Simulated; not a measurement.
**Mn3GeN in the anti-perovskite structure (space group Pm-3m, No. 221; ferromagnetic; an idealised cubic cell of a known nitride, relaxed with its symmetry held)**

```cif
data_GeMn3N
_chemical_formula_sum 'Ge1 N1 Mn3'
_space_group_name_H-M_alt 'Pm-3m'
_space_group_IT_number 221
_space_group_name_Hall '-P 4 2 3'
_cell_length_a 3.71617
_cell_length_b 3.71617
_cell_length_c 3.71617
_cell_angle_alpha 90.000
_cell_angle_beta 90.000
_cell_angle_gamma 90.000
loop_
_atom_site_label
_atom_site_type_symbol
_atom_site_symmetry_multiplicity
_atom_site_Wyckoff_symbol
_atom_site_fract_x
_atom_site_fract_y
_atom_site_fract_z
_atom_site_occupancy
Ge1 Ge 1 a 0.00000 0.00000 0.00000 1
N1 N 1 b 0.50000 0.50000 0.50000 1
Mn1 Mn 3 c 0.00000 0.50000 0.50000 1
```

Level of theory: PBEsol/PAW, no spin-orbit coupling. Γ-centred 13×13×13 mesh, Fermi–Dirac width 0.05 eV.

Volume per atom: 10.26 Å³
Density: 8.14 g/cm³
Band gap: zero
Magnetic state: ferromagnetic with low moments, about 0.65 μB per Mn
Total energy: -3247.991 eV/atom (σ→0; compares only within this code and set-up)

Other magnetic orders and states of higher moment, which the real material may have, were not ruled out; they could change the volume markedly. Stability against distortions was not tested.
